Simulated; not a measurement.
Consider a 16-atom cell of (Ni,Pt)Ge built from the MnP type structure and pre-relaxed, site fractions Ni 0.500, Pt 0.500, short-range order -1.00 among the nearest mixed sites of the first mixed sublattice (0 is random, a negative value favours unlike neighbours), space group Pnnm at the end, an ordered arrangement that its symmetry holds, in which the atoms have left the MnP type for a nearly NiAs-type structure. Its start:

```xyz
16
Lattice="-5.3311 3.7667 0.0000 5.3311 3.7667 0.0000 0.0000 -3.7667 -6.3845" Properties=species:S:1:pos:R:3 pbc="T T T"
Ge    -1.2079     2.8250    -2.5802
Ge     4.1232     2.8250    -2.5802
Ge    -3.9246     0.9417    -3.7747
Ge     1.4065     0.9417    -3.7747
Ge    -1.4577     0.9417    -5.7724
Ge     3.8734     0.9417    -5.7724
Ge    -4.0720     2.8250    -0.5825
Ge     1.2591     2.8250    -0.5824
Pt    -2.6485     0.9417    -1.6011
Pt     2.6826     0.9417    -1.6011
Ni    -2.6889     2.8250    -4.8130
Ni     2.6422     2.8250    -4.8130
Pt    -0.0171     2.8250    -4.7933
Pt    -0.0171    -0.9417    -4.7933
Ni     0.0233     4.7084    -1.6208
Ni     0.0233     0.9417    -1.6208
```

The mixing enthalpy is taken against the end members in the MnP type type (which need not be the stable form of every end member), relaxed in the same cell and mesh.

Level of theory: PBE (plane waves to 420 eV, PAW). Scalar-relativistic, without spin–orbit coupling; the runs are not spin-polarised. Its k-point mesh 6×6×6, Fermi–Dirac width 0.05 eV.

```
end member  weight  volume per atom (Å³)
----------  ------  --------------------
NiGe         0.500                 13.73
PtGe         0.500                 16.87
```

Problem. Predict the alloy's volume, bond lengths and mixing enthalpy.

Solution. The volume per atom is 16.03 Å³. The Ge–Pt bonds (within 1.22 times the sum of covalent radii) is 2.561 Å on average, from 2.528 to 2.577 (24), the Ge–Ni bonds (within 1.22 times the sum of covalent radii) is 2.523 Å on average, from 2.467 to 2.636 (24) and the mixing enthalpy per site of the mixed sublattice is 49 meV. The departure of the mean lattice parameter from Vegard's line is +1.7 %. Both this departure and the mixing enthalpy include the change from the MnP type of the end members to the nearly NiAs-type structure of the alloy, so they aren't the effect of mixing alone.
